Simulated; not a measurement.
Band offset of InP/BeTe (110) on InP by the potential line-up, from a (110) superlattice of 7 layers of InP and 7 of BeTe (both in the zinc blende type), in-plane lattice that of InP; the cell holds In7P7Be7Te7. Offsets are the edge of BeTe less that of InP.

Methods: PBE (plane waves to 420 eV, PAW); HSE06 (plane waves to 420 eV, PAW). Geometries and values that name no level are of the first. Spin–orbit coupling is left out; with elements this heavy it can move edges by tenths of an eV. Its k-point mesh 6×4×1, Fermi–Dirac width 0.01 eV. HSE06 ran on meshes of its own (5×4×5); its edges and gaps are taken over the mesh and over extra points off it, mostly where PBE has its edges.

```csv
quantity (eV),InP,BeTe
valence edge over the bulk's mean potential (HSE06),2.807,0.222
conduction edge over the same (HSE06),3.991,2.745
```

In the superlattice the mean electrostatic potential energy in BeTe lies +2.729 eV against that in InP (PBE).

### Question
Work out the offsets and the type of alignment.

### Answer
Valence: 0.222 − (2.807) + (+2.729) = +0.14 eV. Conduction: 2.745 − (3.991) + (+2.729) = +1.48 eV. The junction is type II (staggered).
